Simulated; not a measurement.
**Ta: response to strain**

Base system: Ta in the bcc (W type) structure (space group Im-3m, No. 229; a = 3.321 Å; relaxed with 0.1 eV smearing). Axes: x, y, z lie along the cube axes.

Strains are applied to the cell and any free atomic positions relax; under biaxial strain the out-of-plane vector relaxes too; under stress the whole cell relaxes.

The values are results of PBE (plane waves to 420 eV, PAW, spin-orbit coupling left out), earlier PAW set, not measurements.

Notes on the quantities. energy relative to the base: free energy F; pressure: mean of the normal stresses, compression positive.

| case | energy relative to the base | space group | pressure | shortest interatomic distance |
|---|---|---|---|---|
| base | 0 meV/atom | Im-3m (No. 229) | 0.0 GPa | 2.876 Å |
| biaxial strain −1.20 %, plane normal [001], relaxed out of plane | +3.9 meV/atom | I4/mmm (No. 139) | 1.9 GPa | 2.867 Å |
| biaxial strain −4.13 %, plane normal [110], relaxed out of plane | +60 meV/atom | Fmmm (No. 69) | 8.8 GPa | 2.757 Å |
| biaxial strain +3.89 %, plane normal [110], relaxed out of plane | +40 meV/atom | Fmmm (No. 69) | -5.3 GPa | 2.832 Å |
| isotropic strain +2.04 % | +39 meV/atom | Im-3m (No. 229) | -10.5 GPa | 2.934 Å |
| uniaxial strain ε_yy = +4.80 % | +31 meV/atom | I4/mmm (No. 139) | -8.2 GPa | 2.922 Å |
| uniaxial strain ε_zz = −1.28 % | +2.5 meV/atom | I4/mmm (No. 139) | 2.6 GPa | 2.864 Å |
| uniaxial stress, 1 GPa tension along x | +0.4 meV/atom | I4/mmm (No. 139) | – | 2.877 Å |
| uniaxial stress, 3 GPa tension along x | +3.8 meV/atom | I4/mmm (No. 139) | – | 2.882 Å |
| tensor shear ε_yz = −2.94 % | +14 meV/atom | Fmmm (No. 69) | 0.4 GPa | 2.820 Å |

Stability under load was not tested beyond the relaxation. The final runs are not spin-polarised.

The program is a first-principles code.
